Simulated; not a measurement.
A periodic model of liquid or glassy (it is in mid-quench) carbon (C100): The frame is taken from the quench, at a set temperature of 3262 K (mean kinetic temperature of the ramp that ends there 3974 K), run with the CHGNet potential and a short-range wall. The volume is set by the preparation, not predicted. It is a model cell: composition and starting density were chosen by hand, and all elements were melted together. Levels lie close to the Fermi energy in this frame, and no moments were tried. The stretch lasted under a few ps.

```yaml
crystal:
  lattice:
    - [9.40206, 0.00000, 0.00000]
    - [0.00000, 9.40206, 0.00000]
    - [0.00000, 0.00000, 9.40206]
  atoms:
    - { symbol: C, position: [0.75560, 0.15883, 0.05381] }
    - { symbol: C, position: [0.40800, 0.48545, 0.86873] }
    - { symbol: C, position: [0.34402, 0.85617, 0.81359] }
    - { symbol: C, position: [0.30332, 0.06238, 0.62073] }
    - { symbol: C, position: [0.16212, 0.92314, 0.06543] }
    - { symbol: C, position: [0.95825, 0.38843, 0.27709] }
    - { symbol: C, position: [0.43068, 0.54130, 0.57668] }
    - { symbol: C, position: [0.03413, 0.55411, 0.54323] }
    - { symbol: C, position: [0.06930, 0.98087, 0.33685] }
    - { symbol: C, position: [0.23717, 0.75176, 0.79674] }
    - { symbol: C, position: [0.97769, 0.68259, 0.48694] }
    - { symbol: C, position: [0.63334, 0.17535, 0.16607] }
    - { symbol: C, position: [0.58658, 0.16143, 0.47034] }
    - { symbol: C, position: [0.64148, 0.97321, 0.20790] }
    - { symbol: C, position: [0.07225, 0.78426, 0.84167] }
    - { symbol: C, position: [0.35907, 0.26869, 0.12477] }
    - { symbol: C, position: [0.66075, 0.20818, 0.57656] }
    - { symbol: C, position: [0.93647, 0.83480, 0.53035] }
    - { symbol: C, position: [0.78281, 0.94288, 0.14240] }
    - { symbol: C, position: [0.18927, 0.07105, 0.10989] }
    - { symbol: C, position: [0.09812, 0.90005, 0.93211] }
    - { symbol: C, position: [0.31496, 0.68256, 0.07445] }
    - { symbol: C, position: [0.80833, 0.91669, 0.54405] }
    - { symbol: C, position: [0.63335, 0.61718, 0.70524] }
    - { symbol: C, position: [0.91115, 0.85117, 0.17519] }
    - { symbol: C, position: [0.67265, 0.36766, 0.67754] }
    - { symbol: C, position: [0.85399, 0.71663, 0.21904] }
    - { symbol: C, position: [0.67724, 0.42641, 0.30095] }
    - { symbol: C, position: [0.58633, 0.54932, 0.35987] }
    - { symbol: C, position: [0.39281, 0.98418, 0.51486] }
    - { symbol: C, position: [0.15760, 0.46883, 0.05354] }
    - { symbol: C, position: [0.35261, 0.39958, 0.37683] }
    - { symbol: C, position: [0.25659, 0.17051, 0.01671] }
    - { symbol: C, position: [0.00004, 0.26441, 0.58117] }
    - { symbol: C, position: [0.32979, 0.82349, 0.50120] }
    - { symbol: C, position: [0.48405, 0.82359, 0.74099] }
    - { symbol: C, position: [0.04816, 0.92231, 0.16581] }
    - { symbol: C, position: [0.09032, 0.32817, 0.68606] }
    - { symbol: C, position: [0.54200, 0.48682, 0.67820] }
    - { symbol: C, position: [0.32779, 0.45028, 0.60577] }
    - { symbol: C, position: [0.29977, 0.20675, 0.66171] }
    - { symbol: C, position: [0.96183, 0.38751, 0.11642] }
    - { symbol: C, position: [0.66736, 0.65419, 0.43556] }
    - { symbol: C, position: [0.77859, 0.58934, 0.73462] }
    - { symbol: C, position: [0.23048, 0.27423, 0.91060] }
    - { symbol: C, position: [0.38324, 0.31246, 0.65306] }
    - { symbol: C, position: [0.43992, 0.71023, 0.52566] }
    - { symbol: C, position: [0.28477, 0.60671, 0.85149] }
    - { symbol: C, position: [0.10520, 0.44041, 0.49705] }
    - { symbol: C, position: [0.56116, 0.72546, 0.80188] }
    - { symbol: C, position: [0.83815, 0.64956, 0.35344] }
    - { symbol: C, position: [0.68179, 0.79780, 0.91774] }
    - { symbol: C, position: [0.83209, 0.49411, 0.29062] }
    - { symbol: C, position: [0.79884, 0.30543, 0.93327] }
    - { symbol: C, position: [0.52642, 0.89731, 0.14464] }
    - { symbol: C, position: [0.28508, 0.13269, 0.34167] }
    - { symbol: C, position: [0.00049, 0.30328, 0.37822] }
    - { symbol: C, position: [0.00114, 0.40882, 0.75216] }
    - { symbol: C, position: [0.06546, 0.88526, 0.44343] }
    - { symbol: C, position: [0.92474, 0.21127, 0.47039] }
    - { symbol: C, position: [0.63884, 0.29206, 0.30185] }
    - { symbol: C, position: [0.49966, 0.54085, 0.01142] }
    - { symbol: C, position: [0.55200, 0.79888, 0.03721] }
    - { symbol: C, position: [0.18638, 0.66301, 0.61684] }
    - { symbol: C, position: [0.08413, 0.34831, 0.03284] }
    - { symbol: C, position: [0.17879, 0.78789, 0.49932] }
    - { symbol: C, position: [0.75231, 0.43131, 0.98677] }
    - { symbol: C, position: [0.89143, 0.98287, 0.80001] }
    - { symbol: C, position: [0.88136, 0.34683, 0.80120] }
    - { symbol: C, position: [0.25283, 0.43917, 0.49290] }
    - { symbol: C, position: [0.04784, 0.57099, 0.72791] }
    - { symbol: C, position: [0.59918, 0.74990, 0.49815] }
    - { symbol: C, position: [0.75335, 0.94706, 0.86278] }
    - { symbol: C, position: [0.37277, 0.02342, 0.30072] }
    - { symbol: C, position: [0.19086, 0.55504, 0.71206] }
    - { symbol: C, position: [0.83702, 0.63869, 0.08945] }
    - { symbol: C, position: [0.38388, 0.88705, 0.20291] }
    - { symbol: C, position: [0.27464, 0.82132, 0.12880] }
    - { symbol: C, position: [0.35383, 0.26951, 0.30382] }
    - { symbol: C, position: [0.46840, 0.39377, 0.77715] }
    - { symbol: C, position: [0.80935, 0.16475, 0.59761] }
    - { symbol: C, position: [0.77632, 0.69325, 0.96376] }
    - { symbol: C, position: [0.97754, 0.67865, 0.82286] }
    - { symbol: C, position: [0.17202, 0.06498, 0.26823] }
    - { symbol: C, position: [0.24946, 0.56894, 0.00723] }
    - { symbol: C, position: [0.79436, 0.42059, 0.69764] }
    - { symbol: C, position: [0.80747, 0.03599, 0.99950] }
    - { symbol: C, position: [0.56111, 0.99328, 0.51290] }
    - { symbol: C, position: [0.83777, 0.65842, 0.82008] }
    - { symbol: C, position: [0.21039, 0.25857, 0.78224] }
    - { symbol: C, position: [0.45964, 0.52457, 0.39421] }
    - { symbol: C, position: [0.28744, 0.98063, 0.73911] }
    - { symbol: C, position: [0.65930, 0.88833, 0.55868] }
    - { symbol: C, position: [0.83400, 0.02362, 0.63614] }
    - { symbol: C, position: [0.47197, 0.67945, 0.03761] }
    - { symbol: C, position: [0.59693, 0.40931, 0.02394] }
    - { symbol: C, position: [0.50568, 0.27558, 0.09388] }
    - { symbol: C, position: [0.99719, 0.99788, 0.88393] }
    - { symbol: C, position: [0.50548, 0.25778, 0.38395] }
    - { symbol: C, position: [0.87821, 0.48722, 0.06242] }
```

Computed with PBE-D3(BJ), scalar-relativistic without spin-orbit coupling (plane waves to 420 eV, PAW). Sampling: one k-point at (1/4, 1/4, 1/4); Fermi-Dirac width 0.1 eV; no spin polarisation. One k-point is coarse where levels lie close to the Fermi energy, as here: forces can move by some tenths of an eV/Å on a denser mesh.

**Question.** What static pressure (without the ions' kinetic part) does the frame have on this sampling and cutoff?

**Answer.** 9.62 GPa

**Question.** Give the DFT forces beside those of the CHGNet potential, and the mean absolute difference of the components.

**Answer.** 
| atom | Fx | Fy | Fz | Fx CHGNet | Fy CHGNet | Fz CHGNet |
|---|---|---|---|---|---|---|
| C1 | -0.12 | 5.42 | -2.63 | -0.66 | 5.00 | -1.94 |
| C2 | -0.14 | 5.01 | 6.12 | 1.00 | 3.96 | 3.22 |
| C3 | 0.06 | 4.09 | -5.63 | -0.45 | 2.78 | -4.39 |
| C4 | 1.19 | -1.16 | 1.11 | 0.41 | -1.05 | 1.71 |
| C5 | 1.18 | -1.60 | 2.79 | 0.54 | -0.06 | 1.22 |
| C6 | -3.53 | 3.47 | -7.15 | -2.77 | 2.49 | -3.69 |
| C7 | 5.95 | 5.46 | -3.29 | 6.87 | 5.92 | -4.67 |
| C8 | -3.32 | 5.88 | 1.14 | -2.62 | 4.86 | 1.81 |
| C9 | 1.29 | 0.82 | -6.69 | 0.90 | -2.28 | -4.75 |
| C10 | -0.28 | -1.57 | 2.31 | -1.62 | -0.81 | 2.11 |
| C11 | -6.49 | -2.22 | -1.77 | -6.86 | -0.36 | -2.24 |
| C12 | 1.54 | 0.34 | -0.75 | 1.57 | 1.39 | -0.78 |
| C13 | -3.99 | -3.67 | -0.24 | -3.42 | -4.44 | 1.00 |
| C14 | 1.05 | 2.25 | -2.02 | 1.82 | 2.65 | -2.87 |
| C15 | 6.10 | -0.85 | 1.53 | 5.33 | -0.29 | 0.83 |
| C16 | 1.51 | -1.24 | 0.57 | 2.51 | -1.70 | 0.81 |
| C17 | 5.55 | 5.31 | 6.35 | 4.64 | 5.99 | 5.92 |
| C18 | 1.72 | -2.04 | -2.83 | 2.62 | -2.36 | -2.62 |
| C19 | 2.30 | -0.55 | -0.17 | 0.41 | 0.61 | -0.67 |
| C20 | -0.08 | 0.15 | -1.04 | 0.16 | 0.44 | -1.59 |
| C21 | -4.31 | 2.93 | -2.36 | -2.43 | 1.56 | -1.97 |
| C22 | 2.71 | 3.74 | 1.97 | 1.12 | 2.35 | 1.37 |
| C23 | 0.09 | -3.79 | -0.07 | 0.93 | -2.19 | 0.24 |
| C24 | -0.89 | -0.80 | 4.49 | -0.43 | -0.01 | 3.10 |
| C25 | -3.61 | 3.90 | -0.65 | -1.09 | 1.11 | 0.31 |
| C26 | -9.34 | -3.33 | -6.63 | -6.95 | -3.78 | -6.05 |
| C27 | 0.96 | 0.81 | -1.28 | 1.49 | 1.18 | -1.41 |
| C28 | 4.48 | 6.88 | 0.38 | 4.02 | 4.51 | 0.58 |
| C29 | 8.27 | -1.86 | -1.81 | 6.38 | -1.55 | -1.91 |
| C30 | 1.38 | -3.61 | -1.08 | 1.14 | -3.72 | -2.17 |
| C31 | 0.75 | -0.31 | -1.43 | 1.17 | -0.27 | -1.29 |
| C32 | 0.37 | 4.34 | 1.59 | 0.29 | 3.05 | -0.48 |
| C33 | 2.28 | 2.57 | 5.54 | 2.33 | 3.27 | 4.72 |
| C34 | 1.28 | -2.34 | 2.44 | 1.80 | -1.73 | 0.80 |
| C35 | 1.15 | -0.05 | 0.26 | 1.39 | -0.37 | 0.40 |
| C36 | -4.22 | -0.03 | 2.31 | -2.52 | -0.36 | 2.07 |
| C37 | -5.42 | -2.54 | 4.31 | -5.38 | -2.06 | 5.30 |
| C38 | 2.57 | -6.09 | -2.41 | 0.96 | -5.03 | -1.89 |
| C39 | 6.00 | 2.06 | -2.70 | 5.07 | 0.42 | -0.85 |
| C40 | -1.60 | -1.79 | 5.27 | -3.72 | -1.48 | 3.56 |
| C41 | -3.11 | -5.75 | 2.18 | -2.02 | -3.15 | 1.71 |
| C42 | 3.32 | -3.39 | 5.79 | 1.96 | -1.57 | 1.57 |
| C43 | 5.75 | -4.06 | -7.03 | 6.70 | -4.25 | -6.02 |
| C44 | -10.80 | -10.71 | -11.63 | -9.73 | -10.29 | -11.08 |
| C45 | -2.20 | -2.18 | 7.53 | -1.90 | -1.72 | 7.21 |
| C46 | 4.47 | 7.45 | 0.99 | 4.56 | 5.42 | 2.30 |
| C47 | -0.64 | 1.38 | 1.50 | 0.41 | 0.93 | 1.17 |
| C48 | -1.98 | -4.35 | -2.44 | -1.57 | -4.50 | -2.13 |
| C49 | 1.23 | -3.25 | -2.65 | 0.23 | -2.49 | -3.72 |
| C50 | 6.24 | -1.11 | -2.70 | 4.81 | 0.76 | -1.63 |
| C51 | -0.45 | -3.10 | 2.18 | -1.14 | -3.13 | 2.28 |
| C52 | -4.78 | 1.75 | 2.30 | -5.80 | 1.56 | 0.98 |
| C53 | -2.03 | -2.40 | 2.33 | -1.81 | -1.92 | 2.79 |
| C54 | 0.42 | -4.50 | -0.57 | -0.11 | -1.89 | 0.46 |
| C55 | -0.92 | -1.34 | 1.41 | -0.67 | -1.11 | 0.74 |
| C56 | 0.10 | 1.78 | -1.76 | -0.04 | -0.22 | -0.86 |
| C57 | 0.65 | -1.06 | 1.33 | 0.70 | 1.05 | 1.08 |
| C58 | -1.57 | 5.48 | 3.69 | -0.19 | 4.09 | 4.64 |
| C59 | -0.67 | -3.28 | 5.76 | -1.52 | 0.17 | 3.49 |
| C60 | 1.82 | 0.68 | 1.87 | 0.58 | 0.14 | 3.79 |
| C61 | -3.18 | -3.68 | -1.97 | -2.37 | -1.97 | -2.47 |
| C62 | 0.92 | -7.33 | -5.62 | 0.64 | -5.88 | -4.32 |
| C63 | 3.22 | 1.71 | -0.75 | 3.08 | 1.08 | -0.93 |
| C64 | -0.73 | 6.32 | -4.73 | 0.16 | 5.24 | -2.81 |
| C65 | 3.41 | 2.47 | -1.08 | 2.36 | 1.92 | 0.38 |
| C66 | 5.39 | 0.60 | 2.08 | 4.80 | -0.69 | 1.98 |
| C67 | -2.33 | -1.57 | 2.34 | -1.62 | -3.05 | 0.87 |
| C68 | -5.97 | -0.11 | -6.98 | -4.62 | -0.45 | -5.97 |
| C69 | -3.28 | -1.00 | 2.10 | -1.44 | -0.56 | 0.89 |
| C70 | -5.17 | -2.63 | -9.40 | -4.66 | -2.22 | -6.89 |
| C71 | -4.86 | -4.46 | 0.55 | -5.84 | -5.55 | 0.11 |
| C72 | -4.11 | 5.25 | 5.21 | -4.18 | 4.77 | 4.29 |
| C73 | 1.05 | 0.13 | 3.45 | 1.30 | 0.50 | 2.99 |
| C74 | 0.38 | -3.40 | 0.18 | 0.33 | -2.86 | 0.78 |
| C75 | 7.05 | -0.77 | 4.23 | 6.79 | 0.64 | 3.47 |
| C76 | 0.75 | -0.40 | -0.33 | -0.45 | -0.43 | -1.11 |
| C77 | 1.77 | 4.89 | 1.75 | 0.36 | 3.80 | 1.35 |
| C78 | 0.03 | -1.76 | -1.72 | 1.31 | -0.96 | -0.56 |
| C79 | 1.89 | -2.62 | -1.53 | 1.81 | -0.37 | -1.88 |
| C80 | 0.00 | -2.44 | -1.21 | -1.51 | -1.90 | -2.16 |
| C81 | -0.32 | -0.06 | -1.51 | 0.02 | -1.11 | -1.96 |
| C82 | 0.81 | 1.04 | -1.75 | 2.08 | -0.38 | -0.01 |
| C83 | 5.10 | -1.01 | -3.05 | 4.76 | -0.34 | -2.37 |
| C84 | 0.99 | 2.47 | 0.98 | 1.14 | 3.12 | 0.31 |
| C85 | -3.83 | -0.29 | -0.36 | -3.31 | 1.51 | 0.54 |
| C86 | 4.04 | 4.74 | 3.58 | 2.24 | 3.79 | 2.42 |
| C87 | -2.73 | -3.46 | 2.43 | -2.58 | -3.52 | 2.27 |
| C88 | -2.89 | 2.98 | -0.91 | -2.19 | 2.61 | 0.07 |
| C89 | 6.76 | 7.27 | 12.72 | 5.61 | 7.05 | 10.88 |
| C90 | -3.04 | -0.81 | -10.38 | -3.28 | -1.23 | -8.45 |
| C91 | -8.02 | -4.06 | 3.04 | -7.98 | -3.74 | 4.49 |
| C92 | 0.40 | -0.77 | 0.88 | 1.18 | -1.09 | 0.60 |
| C93 | -1.90 | -1.22 | -4.52 | -2.44 | 0.46 | -3.74 |
| C94 | 3.58 | 2.54 | 4.71 | 2.10 | 2.18 | 3.41 |
| C95 | -2.54 | 0.06 | 2.13 | -1.96 | -0.48 | 1.44 |
| C96 | -1.62 | 2.46 | 1.68 | -2.45 | 2.67 | 1.33 |
| C97 | 3.75 | 1.25 | -1.92 | 2.25 | 0.22 | -0.90 |
| C98 | 3.62 | 0.08 | 3.15 | 1.66 | 0.12 | 1.82 |
| C99 | -0.43 | -0.34 | -2.34 | 1.37 | -1.15 | -1.76 |
| C100 | -7.17 | 5.87 | -1.03 | -3.88 | 2.75 | -0.02 |
(forces in eV/Å)
Mean absolute difference 0.914 eV/Å against an r.m.s. DFT component of 3.65 eV/Å.
